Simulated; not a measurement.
## Fault energy of cubic GaP on sliding a {111} shuffle plane along <112>

Cell of 6 layers at fixed height, atoms free along the normal alone. Materials are held in the type named, stable or not.

All values below come from PBE (plane waves to 420 eV, PAW). No spin–orbit coupling; PBE gaps are too small against experiment.

```tsv
slide (a/6<112>)	γ (mJ/m²)
0.2	109
0.4	418
0.5	630
0.6	863
0.8	1268
1.25	1330
1.5	1389
1.75	1693
```
